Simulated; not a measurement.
## Cl on the 1x1 (0001) surface of corundum (cut with top plane Al), one in a 1x1 cell, started at the site 'top O'

Host crystal: corundum, with a band gap (PBE, scalar-relativistic without spin-orbit coupling).

Method: r2SCAN, at the PBE geometry (plane waves to 500 eV, PAW).

Model: 21-atom slab, 6.7 Å thick at the start under the adsorbate (thin: gaps and levels are the slab's own), 6x6x1 mesh, Fermi-Dirac 0.01 eV, dipole correction, single point; no symmetry held, on the structure that PBE left; spin-polarised, ending with 1.0 μB a cell; orders that need a larger cell were not tried, no spin-orbit, no U, no dispersion correction. The slab shows no gap over 0.04 eV on its mesh. The program's check for a lower electronic state was not made. It is one chosen start, not shown to be the lowest state of the adsorbate.

| Item | Result |
|---|---|
| adsorption energy against ½ Cl2(g) at the same level | -0.27 eV |
| change of the step from the bottom to the top vacuum level, against the clean slab | 2.03 eV |
| height of the binding atom over the mean of the host atoms within 0.3 Å of the top one | 213.4 pm |
| nearest host atoms of the binding atom | Al at 2.13 Å, O at 3.28 Å, O at 3.28 Å |
| note | in the relaxation the adsorbate left its starting site by 1.7 Å |

A negative adsorption energy means that the adsorbate is more stable on the surface than in its reference.
